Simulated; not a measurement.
Worked example: zone-centre phonon calculation of Ti₃O₄ (Cmmm, 7 atoms in the cell).

Method of the run: LDA (PW92), PAW files made with PBE (plane waves).

```
CELL_PARAMETERS angstrom
      2.98273    -4.15871     0.00000
      2.98273     4.15871     0.00000
      0.00000     0.00000     3.07867
ATOMIC_POSITIONS crystal
  Ti 0.00000 0.00000 0.50000
  Ti 0.50000 0.00000 0.00000
  Ti 0.00000 0.50000 0.00000
  O  0.76500 0.76500 0.00000
  O  0.23500 0.23500 0.00000
  O  0.25713 0.74287 0.50000
  O  0.74287 0.25713 0.50000
```

Reference input (self-consistent single point, DFT, PBEsol, plane waves, PAW files made with PBE): basis.ecutwfc = 420 eV; kpoints.mp_grid.grid = 5 5 8; hamiltonian.xc = pbesol; hamiltonian.pseudopotentials = {kind: paw} (the program's default PAW files); scf.occupations.method = fermi_dirac; scf.occupations.width = 0.1 eV. This run's input differs from it in these lines:

Input:
```diff
@@ -19,3 +19,3 @@
 hamiltonian:
-  xc: pbesol
+  xc: lda
   pseudopotentials: { paw: { folder: ./paw }, kind: paw }
@@ -23,6 +23,4 @@
   occupations: { method: fermi_dirac, width: 0.1 }
-output:
-  forces: true
-  eigenvalues: true
-  stress: true
+phonons:
+  method: dfpt
```

Output (repeated stretches shortened):

```
SCF iter   1: F=—  HF=-9583.900293 eV  |F-HF|=—  |Δ(HF+E_count)|=         —  Δρ=1.16e-1  dr2=1.49e1  ethr=3.10e-3  ⟨swp⟩=5.8  Hψ=8701  notcnv=0
all-band conjugate gradients solve this SCF's bands
preconditioner: auto → Kerker (q_TF=auto, 2.621 Å⁻¹)
SCF iter   2: F=—  HF=-9582.442856 eV  |F-HF|=—  |Δ(HF+E_count)|=    1.46e0  Δρ=3.72e-2  dr2=2.73e0  ethr=3.10e-3  ⟨swp⟩=2.9  Hψ=4374  notcnv=0
   [... lines left out ...]
SCF iter  13: F=—  HF=-9581.946240 eV  |F-HF|=—  |Δ(HF+E_count)|=  5.28e-11  Δρ=1.51e-7  dr2=2.17e-11  ethr=1.00e-12  ⟨swp⟩=1.5  Hψ=2546  notcnv=0
SCF iter  14: F=-9581.946240 eV  HF=-9581.946240 eV  |F-HF|=1.82e-12  |Δ(HF+E_count)|=  5.24e-10  Δρ=4.66e-8  dr2=1.64e-12  ethr=1.00e-12  ⟨swp⟩=6.5  Hψ=10247  notcnv=0
the search or the solves at the SCF's close seem to have found levels that the self-consistency loop had missed (the run counts 1) …
SCF 1 converged in 14 iterations: F = -9581.946240 eV  dr2 = 1.64e-12
DFPT response loops at Γ: preconditioner auto → Kerker (q_TF=auto, 2.621 Å⁻¹) (partly filled bands, converged f_vac=0.041) …
phonon interpolation: 16 periodic images of 8 blocks of the force constants (a block to an ordered pair of atoms and a translation) lie up to 6.79e-3 Å farther …
Free energy (F): -9581.946240 eV
Internal energy: -9581.830539 eV  (E = F + TS)
E sigma→0 (E₀):  -9581.888390 eV
Entropy (-TS):   -0.115701 eV (-16.529 meV/atom)
Fermi energy:    12.663895 eV
   [... lines left out ...]
  ASR residual per site (eV/Å²): 1.28e-3 1.98e-3 1.98e-3 1.53e-4 1.53e-4 1.23e-4 1.23e-4
  Γ frequencies (cm⁻¹): -195.22 0.00 0.00 0.00 90.95 158.21 158.46 165.79 211.26 336.81 348.01 357.06 364.96 378.06 380.10 383.66 385.91 431.94 441.49 451.24 470.61
  non-analytic LO–TO correction: not included (Born effective charges unavailable; polar crystals: no LO–TO splitting at Γ)
```

The run converged in 14 iterations. 

Summary of the result:
| Property | Value |
|---|---|
| Free energy E − TS (on the zero of these files) | -9581.9462 eV |
| Fermi level (on the code's own zero) | 12.66 eV |
| Zone-centre frequencies (cm⁻¹; negative means imaginary) | -195, 0, 0, 0, 91, 158, 158, 166, 211, 337, 348, 357, 365, 378, 380, 384, 386, 432, 441, 451, 471 |

The starting cell comes from a database of computed structures (which also holds hypothetical and non-ambient phases and stackings), without a prior relaxation at this level. Its lattice was rescaled by a random factor within 2.5 % of one. The geometry is far from equilibrium: in the PBEsol reference run, forces on the O atoms reach 0.58 eV/Å and the pressure is about -17 GPa (a stretched cell). The frequencies belong to this strained geometry, and the imaginary mode doesn't show that the relaxed crystal is unstable. Spin polarisation is off, so a magnetic state, if there is one, cannot be reached.

Cost on one core of a shared machine: roughly 2 min.
